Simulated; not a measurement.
## Effect of isotropic strain +2.83 % on Si

Consider Si (space group Ia-3, No. 206; a = 6.6586 Å).

One thing is altered: every lattice vector is stretched by 2.83 %; the atoms relax in the strained cell.

Computed with PBE (PAW, no SOC). Settings: 10×10×10 k-points, 0.05 eV Fermi–Dirac smearing.

```json
[
 {"quantity": "volume per atom", "base": "18.45 Å³", "changed": "20.06 Å³", "shift": "+1.61 Å³"},
 {"quantity": "space group", "base": "Ia-3 (No. 206)", "changed": "Ia-3 (No. 206)", "shift": "–"},
 {"quantity": "shortest interatomic distance", "base": "2.341 Å", "changed": "2.358 Å", "shift": "+0.0177 Å"},
 {"quantity": "energy relative to the base (free energy F)", "base": "0 meV/atom", "changed": "+32 meV/atom", "shift": "+32 meV/atom"},
 {"quantity": "pressure", "base": "0.0 GPa", "changed": "-5.9 GPa", "shift": "-5.9 GPa"},
 {"quantity": "band gap", "base": "zero", "changed": "zero", "shift": "–"},
 {"quantity": "largest internal atomic displacement", "base": "–", "changed": "0.024 Å", "shift": "–"}
]
```

Final structure:

```yaml
crystal:
  lattice:
    - [-3.42354, 3.42354, 3.42354]
    - [3.42354, -3.42354, 3.42354]
    - [3.42354, 3.42354, -3.42354]
  atoms:
    - { symbol: Si, position: [0.19885, 0.19885, 0.19885] }
    - { symbol: Si, position: [0.50000, 0.00000, 0.30115] }
    - { symbol: Si, position: [0.30115, 0.50000, 0.00000] }
    - { symbol: Si, position: [0.00000, 0.30115, 0.50000] }
    - { symbol: Si, position: [0.80115, 0.80115, 0.80115] }
    - { symbol: Si, position: [0.50000, 0.00000, 0.69885] }
    - { symbol: Si, position: [0.69885, 0.50000, 0.00000] }
    - { symbol: Si, position: [0.00000, 0.69885, 0.50000] }
```

Cost of the whole job for the changed cell (relaxation, final SCF and bands): very roughly 60 core-seconds.

Stability against distortions was not tested. This is not the structure that Si has at room temperature and ambient pressure. A zero or small gap of Si can be the functional's error rather than a property of the material.
